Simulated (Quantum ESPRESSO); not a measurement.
# Converging the SCF threshold: C (P3m1, 4 atoms in the cell)

```
CELL_PARAMETERS angstrom
      1.23369    -2.13681     0.00000
      1.23369     2.13681     0.00000
      0.00000     0.00000     6.73013
ATOMIC_POSITIONS crystal
  C  0.00000 0.00000 0.25743
  C  0.00000 0.00000 0.75000
  C  0.33333 0.66667 0.25000
  C  0.66667 0.33333 0.75000
```

Computed with PBEsol, GBRV 1.5 ultrasoft (PBESOL) pseudopotentials (plane waves; Quantum ESPRESSO 7.5).

Base settings: ecutwfc = 40 Ry; ecutrho = 200 Ry; occupations = smearing; smearing = gaussian; degauss = 0.0073499 Ry; potentials = {C: c_pbesol_v1.2.uspp.F.UPF}; K_POINTS = automatic 13 13 4 0 0 0; conv_thr = 1e-10 Ry; mixing_beta = 0.5.

The mesh stays at the base's, so the ladder's end is converged at best in this setting alone.

Only quantities that move along the ladder and can be compared are tabulated.

The count of work is k-points × plane waves × bands × iterations; it is no time. 

The starting cell has typed, rounded lattice constants, without a prior relaxation at this level. Its lattice was rescaled by up to half a per cent. One atom was moved a little off its site on purpose.

Steps (conv_thr): 0.0073 Ry; 0.00073 Ry; 7.3e-05 Ry; 7.3e-06 Ry; 7.3e-07 Ry; 7.3e-08 Ry; 7.3e-09 Ry; 7.3e-10 Ry; 1e-10 Ry; 7.3e-12 Ry; 7.3e-14 Ry.

Task: What is the coarsest conv_thr that holds the pressure within 0.1 GPa of the last step, with all finer ones?

Result: 7.3e-05 Ry; the step before is off by 1.0 GPa.

Task: What is the coarsest conv_thr that holds the forces within 0.005 eV/Å of the last step, with all finer ones?

Result: 0.00073 Ry, at 0.36 of the last step's count of work; the step before is off by 0.009 eV/Å.

| conv_thr | pressure (GPa) | largest difference of a force vector from the last step's (eV/Å) | count of work / last |
|---|---|---|---|
| 0.0073 Ry | -4.63 | 0.009 | 0.27 |
| 0.00073 Ry | -1.70 | 0.003 | 0.36 |
| 7.3e-05 Ry | -2.68 | 0.002 | 0.45 |
| 7.3e-06 Ry | -2.68 | 0.002 | 0.45 |
| 7.3e-07 Ry | -2.68 | 0.002 | 0.45 |
| 7.3e-08 Ry | -2.74 | 0.000 | 0.64 |
| 7.3e-09 Ry | -2.73 | 0.000 | 0.73 |
| 7.3e-10 Ry | -2.73 | 0.000 | 0.82 |
| 1e-10 Ry | -2.73 | 0.000 | 0.91 |
| 7.3e-12 Ry | -2.73 | 0.000 | 0.91 |
| 7.3e-14 Ry | -2.73 | 0.000 | 1.0 |
